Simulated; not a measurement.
A computed series for PbO: response to strain

Take PbO (space group P4/nmm, No. 129; a = 3.970 Å, c = 4.705 Å) as the base. Axes: x, y, z lie along a, b, c of the conventional cell.

Strains are applied to the cell and any free atomic positions relax; under biaxial strain the out-of-plane vector relaxes too.

The values are results of PBEsol-D3(BJ) (plane waves to 420 eV, PAW, scalar-relativistic without spin-orbit coupling), not measurements.

Notes on the quantities. pressure: mean of the normal stresses, compression positive.

```tsv
variant	volume per atom	smallest direct gap	pressure
base	18.54 Å³	1.97 eV	0.00 GPa
biaxial strain −3.00 %, plane normal [001], relaxed out of plane	18.24 Å³	1.83 eV	2.75 GPa
biaxial strain −2.40 %, plane normal [001], relaxed out of plane	(withheld)	1.86 eV	(withheld)
biaxial strain −1.80 %, plane normal [001], relaxed out of plane	18.37 Å³	1.89 eV	1.57 GPa
biaxial strain −1.20 %, plane normal [001], relaxed out of plane	18.43 Å³	1.92 eV	1.02 GPa
biaxial strain −0.60 %, plane normal [001], relaxed out of plane	18.48 Å³	(withheld)	0.50 GPa
```

Q: What belongs in the blanks?

A: 
- biaxial strain −2.40 %, plane normal [001], relaxed out of plane, volume per atom: 18.31 Å³
- biaxial strain −2.40 %, plane normal [001], relaxed out of plane, pressure: 2.15 GPa
- biaxial strain −0.60 %, plane normal [001], relaxed out of plane, smallest direct gap: 1.94 eV

Spin-orbit coupling, missing from the scalar runs, can matter with Pb. No phonon test of stability was made.

The program is a code for electronic structure.
